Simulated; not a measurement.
Cells marked so need not be the phases stable at ambient conditions, and some may be hypothetical.

By PBEsol, each system below comes out a metal.

Ballistic conductance counts the channels of both spins, as a mean over 0.1 eV about the Fermi level; spin-orbit coupling is left out.

A. TaN (P-62m, not sure to be the ambient phase, 6 atoms a cell, 11.4 Å³ an atom, -6 GPa at this level), current normal to (110)
B. CaIn (Pm-3m, CsCl type, not sure to be the ambient phase, 2 atoms a cell, 28.4 Å³ an atom), current normal to (001)
C. ZnCu (Pm-3m, CsCl type, 2 atoms a cell, 12.5 Å³ an atom, -2 GPa at this level), current normal to (001)

**Question.** Rank these by ballistic conductance per area (lowest first), as the program with PBEsol gives it.

**Answer.** A (0.22 × 10¹⁵ S/m²), B (0.51 × 10¹⁵ S/m²), C (1.1 × 10¹⁵ S/m²)
